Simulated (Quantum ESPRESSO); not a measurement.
A self-consistent single point of HRh (Fm-3m, 2 atoms in the cell) with Quantum ESPRESSO

Method: LDA (PZ), PSlibrary PAW (LDA) pseudopotentials (plane waves; Quantum ESPRESSO).

The input file:

```fortran
&control
    calculation = 'scf'
    prefix = 'pwscf'
    outdir = './tmp/'
    pseudo_dir = './'
    tprnfor = .true.
    tstress = .true.
/
&system
    ibrav = 2
    celldm(1) = 7.6441009111
    nat = 2
    ntyp = 2
    ecutwfc = 60
    ecutrho = 420
    occupations = 'smearing'
    smearing = 'gauss'
    degauss = 0.0073499
    nspin = 2
    starting_magnetization(2) = 0.059
/
&electrons
    conv_thr = 1.0d-10
    mixing_beta = 0.3
/
ATOMIC_SPECIES
H      1.0080  H.pz-kjpaw_psl.1.0.0.UPF
Rh   102.9055  Rh.pz-spn-kjpaw_psl.1.0.0.UPF
ATOMIC_POSITIONS crystal
H     0.5000000000    0.5000000000    0.5000000000
Rh    0.0000000000    0.0000000000    0.0000000000
K_POINTS automatic
7 7 7  0 0 0
```

Output (repeated stretches shortened):

```
     file H.pz-kjpaw_psl.1.0.0.UPF: wavefunction(s)  1S renormalized
     file Rh.pz-spn-kjpaw_psl.1.0.0.UPF: wavefunction(s)  4S 5S 4D renormalized
     G-vector sticks info
     --------------------
     sticks:   dense  smooth     PW     G-vecs:    dense   smooth      PW
     Sum         847     499    151                16361     6975    1243

     bravais-lattice index     =            2
     lattice parameter (alat)  =       7.6441  a.u.
     unit-cell volume          =     111.6656 (a.u.)^3
     number of atoms/cell      =            2
     number of atomic types    =            2
     number of electrons       =        18.00
     number of Kohn-Sham states=           13
     kinetic-energy cutoff     =      60.0000  Ry
     charge density cutoff     =     420.0000  Ry
     scf convergence threshold =      1.0E-10
     mixing beta               =       0.3000
     number of iterations used =            8  plain     mixing
     Exchange-correlation= SLA  PZ   NOGX NOGC
                           (   1   1   0   0   0   0   0)

     crystal axes: (cart. coord. in units of alat)
               a(1) = (  -0.500000   0.000000   0.500000 )
               a(2) = (   0.000000   0.500000   0.500000 )
               a(3) = (  -0.500000   0.500000   0.000000 )

     reciprocal axes: (cart. coord. in units 2 pi/alat)
               b(1) = ( -1.000000 -1.000000  1.000000 )
               b(2) = (  1.000000  1.000000  1.000000 )
               b(3) = ( -1.000000  1.000000 -1.000000 )

     ./H.pz-kjpaw_psl.1.0.0.UPF
     Pseudo is Projector augmented-wave, Zval =  1.0
     Shape of augmentation charge: PSQ
     Using radial grid of  929 points,  2 beta functions with:
     Q(r) pseudized with 0 coefficients

     ./Rh.pz-spn-kjpaw_psl.1.0.0.UPF
     Pseudo is Projector augmented-wave + core cor, Zval = 17.0
     Shape of augmentation charge: PSQ
     Using radial grid of 1233 points,  6 beta functions with:
     Q(r) pseudized with 0 coefficients

     atomic species   valence    mass     pseudopotential
     H                 1.00     1.00800     H ( 1.00)
     Rh               17.00   102.90550     Rh( 1.00)

     Starting magnetic structure
     atomic species   magnetization
     H               0.000
     Rh              0.059

     48 Sym. Ops., with inversion, found

   Cartesian axes

     site n.     atom                  positions (alat units)
         1        H      tau(   1) = (  -0.5000000   0.5000000   0.5000000  )
         2        Rh     tau(   2) = (   0.0000000   0.0000000   0.0000000  )

     number of k points=    20  Gaussian smearing, width (Ry)=  0.0073
                       cart. coord. in units 2pi/alat
        k(    1) = (   0.0000000   0.0000000   0.0000000), wk =   0.0029155
        k(    2) = (  -0.1428571   0.1428571  -0.1428571), wk =   0.0233236
        k(    3) = (  -0.2857143   0.2857143  -0.2857143), wk =   0.0233236
   [... 17 lines left out ...]

     Dense  grid:    16361 G-vectors     FFT dimensions: (  36,  36,  36)

     Smooth grid:     6975 G-vectors     FFT dimensions: (  27,  27,  27)

     Initial potential from superposition of free atoms

     starting charge      17.9996, renormalised to      18.0000

     Self-consistent Calculation

     iteration #  1     ecut=    60.00 Ry     beta= 0.30
     Davidson diagonalization with overlap
     ethr =  1.00E-02,  avg # of iterations =  3.6

     Threshold (ethr) on eigenvalues was too large:
     Diagonalizing with lowered threshold

     Davidson diagonalization with overlap
     ethr =  2.35E-05,  avg # of iterations =  3.2

     total energy              =    -462.08424533 Ry
     estimated scf accuracy    <       0.00409923 Ry

     total magnetization       =     0.71 Bohr mag/cell
     absolute magnetization    =     0.74 Bohr mag/cell

     iteration #  2     ecut=    60.00 Ry     beta= 0.30
     Davidson diagonalization with overlap
     ethr =  2.28E-05,  avg # of iterations =  1.0

     total energy              =    -462.08465408 Ry
     estimated scf accuracy    <       0.00186278 Ry

     total magnetization       =     0.68 Bohr mag/cell
     absolute magnetization    =     0.71 Bohr mag/cell

     iteration #  3     ecut=    60.00 Ry     beta= 0.30
     Davidson diagonalization with overlap
     ethr =  1.03E-05,  avg # of iterations =  1.1

     total energy              =    -462.08496108 Ry
     estimated scf accuracy    <       0.00022129 Ry

     total magnetization       =     0.61 Bohr mag/cell
     absolute magnetization    =     0.65 Bohr mag/cell

   [... 16 blocks of this kind left out ...]

     iteration # 20     ecut=    60.00 Ry     beta= 0.30
     Davidson diagonalization with overlap
     ethr =  2.41E-10,  avg # of iterations =  2.1

     total energy              =    -462.08554727 Ry
     estimated scf accuracy    <          6.1E-09 Ry

     total magnetization       =     0.00 Bohr mag/cell
     absolute magnetization    =     0.00 Bohr mag/cell

     iteration # 21     ecut=    60.00 Ry     beta= 0.30
     Davidson diagonalization with overlap
     ethr =  3.39E-11,  avg # of iterations =  2.0

     Magnetic moment per site  (integrated on atomic sphere of radius R)
     atom   1 (R=0.206)  charge=  1.2913  magn= -0.0000
     atom   2 (R=0.206)  charge= 12.8181  magn=  0.0000

     End of self-consistent calculation

 ------ SPIN UP ------------

          k = 0.0000 0.0000 0.0000 (   893 PWs)   bands (ev):

   -58.9887 -26.7378 -26.7378 -26.7378   8.6489  16.5483  16.5483  16.5483
    18.0547  18.0547  30.8239  34.3921  36.0938

          k =-0.1429 0.1429-0.1429 (   893 PWs)   bands (ev):

   -58.9788 -26.8180 -26.7486 -26.7486   9.2752  16.2497  16.7434  16.7434
    17.9432  17.9432  28.6422  34.9351  36.9899

   [... 18 blocks of this kind left out ...]

 ------ SPIN DOWN ----------

          k = 0.0000 0.0000 0.0000 (   893 PWs)   bands (ev):

   -58.9886 -26.7377 -26.7377 -26.7377   8.6490  16.5483  16.5483  16.5483
    18.0547  18.0547  30.8239  34.3921  36.0939

          k =-0.1429 0.1429-0.1429 (   893 PWs)   bands (ev):

   -58.9787 -26.8180 -26.7485 -26.7485   9.2752  16.2498  16.7434  16.7434
    17.9432  17.9432  28.6423  34.9351  36.9899

   [... 18 blocks of this kind left out ...]

     the Fermi energy is    19.3977 ev

!    total energy              =    -462.08554733 Ry
     estimated scf accuracy    <          1.3E-11 Ry
     smearing contrib. (-TS)   =      -0.00090841 Ry
     internal energy E=F+TS    =    -462.08463891 Ry

     The total energy is F=E-TS. E is the sum of the following terms:
     one-electron contribution =     -57.36997918 Ry
     hartree contribution      =      41.56846013 Ry
     xc contribution           =     -30.17976157 Ry
     ewald contribution        =    -178.78635244 Ry
     one-center paw contrib.   =    -237.31700585 Ry

     total magnetization       =     0.00 Bohr mag/cell
     absolute magnetization    =     0.00 Bohr mag/cell

     convergence has been achieved in  21 iterations

     Forces acting on atoms (cartesian axes, Ry/au):

     atom    1 type  1   force =    -0.00000000    0.00000000   -0.00000000
     atom    2 type  2   force =     0.00000000   -0.00000000   -0.00000000

     Total force =     0.000000     Total SCF correction =     0.000000

          total   stress  (Ry/bohr**3)                   (kbar)     P=     -143.83
  -0.00097776  -0.00000000  -0.00000000         -143.83       -0.00       -0.00
  -0.00000000  -0.00097776   0.00000000           -0.00     -143.83        0.00
  -0.00000000   0.00000000  -0.00097776           -0.00        0.00     -143.83

   JOB DONE.
```

The run converged in 21 iterations.

The starting cell comes from a database of computed structures (which also holds hypothetical and non-ambient phases and stackings), without a prior relaxation at this level. Its lattice was rescaled by up to half a per cent. The starting moments vanished: the run ended non-magnetic. With a pressure of about -14 GPa the cell is away from its equilibrium volume at this level.

Cost on one core of a shared machine: roughly 40 s.
